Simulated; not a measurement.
The slab is Si(100) 2x1 dimer surface, one row of 4 dimers, 5 layers, bottom layer H-capped and fixed, every top atom capped by H; cell 7.7 x 15.3 Å; about 5 Å thick over the host's atoms, 24 atoms held; the lower dihydride is canted and the layers over it are shifted sideways by a few tenths of an Å, alike in all states. The numbers are results of PBE-D3(BJ) (plane waves to 420 eV, PAW), not measurements. k mesh 2 x 1 x 1. The slab states were run without spin polarisation. Slab thickness, cell and mesh are as stated and are not converged limits. No zero-point or entropy terms are included. Each state was relaxed from one prepared geometry.

One HCl a cell is brought to the product of an earlier step (HCl adds across Si-Si bond number 1 of a surface Si: Cl to it, H to its neighbour). Relaxed result near the molecule:

```
atom    x (Å)   y (Å)   z (Å)
------  -----  ------  ------
Si(1)   9.353   4.453   7.565
Si(5)   0.983   6.371   6.393
Si(7)   4.716   6.375   6.418
H(30)   8.863   4.365   8.993
H(31)   4.575   4.417   9.035
Si(32)  1.323   8.315   7.648
Si(34)  5.124   8.341   7.658
Si(36)  1.001  10.246   6.372
Si(38)  4.718  10.258   6.368
H(60)   6.622   8.315   7.752
H(61)   0.784   8.322   9.040
Cl(p0)  4.582   8.502   9.666
H(p1)   2.818   8.296   7.777
Cl(q0)  6.854   5.949  10.400
H(q1)   7.778   5.218   9.840
```

Q: What is the adsorption energy against the free HCl and the slab before, and how much of it is dispersion?

A: -0.17 eV (negative: bound); the D3 term gives -0.20 eV of it. Its closest contacts to the rest of the cell: H(q1)...H(30) 1.62 Å, H(q1)...Si(1) 2.87 Å, Cl(q0)...H(30) 2.92 Å.
